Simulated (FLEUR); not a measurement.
A self-consistent single point of La₃SnC (Pm-3m, 5 atoms in the cell) with FLEUR.

Method of the run: PBEsol, all-electron FLAPW (FLEUR), scalar-relativistic valence with spin-orbit coupling in second variation run with FLEUR.

```
CELL_PARAMETERS angstrom
      5.10806     0.00000     0.00000
      0.00000     5.10806     0.00000
      0.00000     0.00000     5.10806
ATOMIC_POSITIONS crystal
  La 0.50000 0.00000 0.00000
  La 0.00000 0.50000 0.00000
  La 0.00000 0.00000 0.50000
  Sn 0.50000 0.50000 0.50000
  C  0.00000 0.00000 0.00000
```

Reference input (self-consistent single point, DFT, PBEsol, all-electron FLAPW (FLEUR), scalar-relativistic valence): Kmax = 3.8 1/bohr; GmaxXC = 11.4 1/bohr; xcFunctional = PBEs; jspins = 1; l_soc = F; mode = gauss; fermiSmearingEnergy = 0.00999582 Htr; mesh (inpgen div1-3) = 7 7 7; inpgen gamma flag = false; Gmax = 11.4 1/bohr; numbands = 0; maxIterBroyd = 15. This run's input differs from it in these lines:

```diff
@@ -19,2 +19,3 @@
 &kpt div1=7 div2=7 div3=7 /
+&soc 0.0 0.0 /
 &end /
@@ -32,5 +33,5 @@
       <magnetism jspins="1"/>
-      <soc l_soc="F" theta="0.0" phi="0.0" spav="F"/>
+      <soc l_soc="T" theta="0.0" phi="0.0" spav="F"/>
       <expertModes spex="0" secvar="F"/>
-      <geometryOptimization l_f="T" forcealpha="1.0" forcemix="BFGS" epsdisp="0.00001" epsforce="0.00001"/>
+      <geometryOptimization l_f="F" forcealpha="1.0" forcemix="BFGS" epsdisp="0.00001" epsforce="0.00001"/>
       <ldaU l_linMix="F" mixParam="0.05" spinf="1.0"/>
@@ -95,2 +96,5 @@
          <relPos label="                   2">.0000000000 1.000/2.000 .0000000000</relPos>
+         <force calculate="T" relaxXYZ="TTT"/>
+      </atomGroup>
+      <atomGroup species="Lanthanum (La)">
          <relPos label="                   3">.0000000000 .0000000000 1.000/2.000</relPos>
```

The program printed (abridged):

```
 Iteration:     1   Distance:      12.40196839 me/bohr^3
 Iteration:     2   Distance:      10.15775425 me/bohr^3
 Iteration:     3   Distance:       4.44799325 me/bohr^3
 Iteration:     4   Distance:       4.62518018 me/bohr^3
 Iteration:     5   Distance:       1.43088914 me/bohr^3
   [... 11 lines left out ...]
 Iteration:    17   Distance:       0.00022692 me/bohr^3
 Iteration:    18   Distance:       0.00010025 me/bohr^3
 Iteration:    19   Distance:       0.00004840 me/bohr^3
 Iteration:    20   Distance:       0.00000751 me/bohr^3
 Run finished successfully
 Stop message:
   all done

[file out, last iteration]
             iter=     20
[...]
          total density-effective poten   -5.3256501946E+04
          total charge density-energy d   -7.7049898462E+02
 Updated energy parameters for spin:           1
[...]
 fermi energy and band-weighting factors:
   [... 17 lines left out ...]

[...]
FERMIE:
          first approx. to ef    (T=0)  :   0.373696 htr   (energy of the highest occ. eigenvalue)
          number of occ. states  (T=0)  :       2666
          first approx. to seigv (T=0)  : -16.141852 htr
          sum of weights of occ. states :  51.002915
          sum of semicore charge        :   0.000000 e
          fermi energy=   0.37425 har   work function= -10.18384 ev
          number of valence electrons= 102.00000
   [... lines left out ...]
     k-point=   13
   [... 7 lines left out ...]
     k-point=   14
   [... 7 lines left out ...]
     k-point=   15
   [... 7 lines left out ...]
     k-point=   16
   [... 7 lines left out ...]
     k-point=   17
   [... 7 lines left out ...]
     k-point=   18
   [... 7 lines left out ...]
     k-point=   19
   [... 7 lines left out ...]
     k-point=   20
   [... 7 lines left out ...]
     k-point=   21
   [... 7 lines left out ...]
```

The run converged in 20 iterations. 

The starting cell comes from a database of computed structures (which also holds hypothetical and non-ambient phases and stackings), without a prior relaxation at this level. Its lattice was rescaled by a random factor within 2.5 % of one. Values depend on the basis (sphere radii, cutoffs, local orbitals), which need not be converged.

Cost on one core of a shared machine: roughly 7 min.
